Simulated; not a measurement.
Band offset of Si/GaP (110) on Si by the potential line-up, from a (110) superlattice of 7 layers of Si and 7 of GaP (Si in the diamond structure, GaP in zinc blende), in-plane lattice that of Si; the cell holds Si14Ga7P7. Offsets are the edge of GaP less that of Si.

Values marked by level come from PBE (plane waves to 420 eV, PAW); r2SCAN (plane waves to 500 eV, PAW); HSE06 (plane waves to 420 eV, PAW); HSE06 with spin-orbit coupling (plane waves to 420 eV, PAW). Geometries and values that name no level are of the first. Values not marked SOC have no spin–orbit coupling; PBE gaps are too small against experiment. Its k-point mesh 6×5×1, Fermi–Dirac width 0.01 eV. HSE06 ran on meshes of its own (4×3×1, 5×4×5, 4×3×4); its edges and gaps are taken over the mesh and over extra points off it, mostly where PBE has its edges.

```tsv
quantity (eV)	Si	GaP
valence edge over the bulk's mean potential (HSE06)	4.333	3.038
conduction edge over the same (HSE06)	5.494	5.296
```

In the superlattice the mean electrostatic potential energy in GaP lies +0.907 eV against that in Si (PBE).

Question: Work out the offsets and the type of alignment.

Answer: Valence: 3.038 − (4.333) + (+0.907) = -0.39 eV. Conduction: 5.296 − (5.494) + (+0.907) = +0.71 eV. The junction is type I (straddling).
